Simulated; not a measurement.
The parent structure is BN in the zinc blende structure (space group F-43m, No. 216; a = 3.6057 Å).

Modification: full substitution B → Al; the structure is relaxed again.

Levels (PAW): PBEsol (420 eV, no spin-orbit coupling); r2SCAN (500 eV, no spin-orbit coupling).

The geometry is relaxed with PBEsol.

| Property | Value |
|---|---|
| PBEsol smallest direct gap | 4.06 eV |
| PBEsol electron mass | 0.52 mₑ along k, 0.32 mₑ across (at X) |
| PBEsol lowest conduction level above the VBM at special points | X 3.19 eV; Γ 4.06 eV; K 5.04 eV; U 5.04 eV |

With r2SCAN at the same geometry, the smallest direct gap rises by 0.73 eV, from 4.06 eV to 4.79 eV; the electron mass goes from 0.52 mₑ along k, 0.32 mₑ across (at X) to 0.51 mₑ along k, 0.33 mₑ across (at X); the lowest conduction level above the VBM at special points changes from X 3.19 eV; Γ 4.06 eV; K 5.04 eV; U 5.04 eV to X 3.94 eV; Γ 4.79 eV; K 5.82 eV; U 5.82 eV.

Single points use the geometry relaxed with PBEsol. Effective masses come from finite differences of ±0.01 Å⁻¹. Along k means along the line from Γ to the band edge. No phonon test of stability was made. This is not the structure that AlN has at room temperature and ambient pressure.
